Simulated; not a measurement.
Results of r²SCAN (plane waves, PAW) for CsCl-type PdIn.

Settings: plane-wave cutoff 600 eV, 20×20×20 k mesh, Fermi–Dirac smearing of a width set by the program, scalar-relativistic PAW data made under PBE.

Computed at the level's own relaxed cell.

Elastic tensor (GPa, Voigt notation, ions relaxed):

```
  153.6   121.9   121.9     0.0     0.0     0.0
  121.9   153.6   121.9     0.0     0.0     0.0
  121.9   121.9   153.6     0.0     0.0     0.0
    0.0     0.0     0.0    56.0     0.0     0.0
    0.0     0.0     0.0     0.0    56.0     0.0
    0.0     0.0     0.0     0.0     0.0    56.0
```

Problem. Work out the Voigt, Reuss and Hill averages of the bulk and shear moduli, Young's modulus and Poisson's ratio from the printed constants.

Solution. K_V = [C11 + C22 + C33 + 2(C12 + C13 + C23)]/9 = [460.8 + 2 × 365.7]/9 = 132.5 GPa. G_V = [460.8 − 365.7 + 3 × 168.0]/15 = 39.9 GPa. From the compliances S = C⁻¹, K_R = 132.5 and G_R = 27.8 GPa. Hill means: K = 132.5, G = 33.9 GPa. E = 9KG/(3K + G) = 94 GPa, ν = (3K − 2G)/(6K + 2G) = 0.38, K/G = 3.91.

The computed numbers hold no vibrational or temperature effects.
